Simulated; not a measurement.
**KZnF3, response to strain**

Consider KZnF$_{3}$ in the cubic perovskite structure (space group Pm-3m, No. 221; a = 4.052 Å).

Strains are applied to the cell and any free atomic positions relax.

Calculations: PBEsol/PAW, without spin-orbit coupling.

```
isotropic strain (%)  pressure (GPa)
--------------------  --------------
-3                               9.0
-2.4                             6.9
-1.8                             4.9
-1.2                               ?
-0.6                             1.5
0                                0.0
```

Task: Fit P = P₀ − Bδ + Cδ² with δ = (1 + ε)³ − 1 to the rows shown and predict the withheld row.

Result: Least squares on the printed values gives P₀ = 0.0 GPa, B = 76.7 GPa, C = 301 GPa (largest residual 0.0 GPa); this predicts 3.1 GPa, and the run gives 3.2 GPa, in agreement.

Stability against distortions was not tested. Many cubic perovskites are stable only at high temperature; tilts and polar distortions were not tested.
